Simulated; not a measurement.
An H-capped wurtzite InN nanowire along [0001], 12 atoms a period besides the caps, stretched and compressed along its axis from its relaxed period of 5.780 Å, atoms relaxed at each length.

Method: PBE (plane waves to 420 eV, PAW). Mesh 1×1×6. No spin polarisation. Isolated but for its images some 11 Å away. An idealised model, cut from the bulk lattice. Only distortions within the start's symmetry and period were free. Values not marked SOC lack spin–orbit coupling. Buckling under compression is shut out by symmetry and the short period. Energies are free energies at a Fermi–Dirac width of 0.02 eV, from the unstrained cell.

```json
[
 {"strain (%)": "-3.0", "energy (meV a period)": "+56", "axial force (nN)": "-1.03", "PBE gap (eV)": "4.06"},
 {"strain (%)": "-1.5", "energy (meV a period)": "+15", "axial force (nN)": "-0.50", "PBE gap (eV)": "3.99"},
 {"strain (%)": "0.0", "energy (meV a period)": "0", "axial force (nN)": "-0.03", "PBE gap (eV)": "3.91"},
 {"strain (%)": "+1.5", "energy (meV a period)": "+11", "axial force (nN)": "+0.44", "PBE gap (eV)": "3.83"},
 {"strain (%)": "+3.0", "energy (meV a period)": "+47", "axial force (nN)": "+0.88", "PBE gap (eV)": "3.75"},
 {"strain (%)": "+6.0", "energy (meV a period)": "+189", "axial force (nN)": "+1.76", "PBE gap (eV)": "3.57"}
]
```

The slope of the force at zero strain is 31 nN.
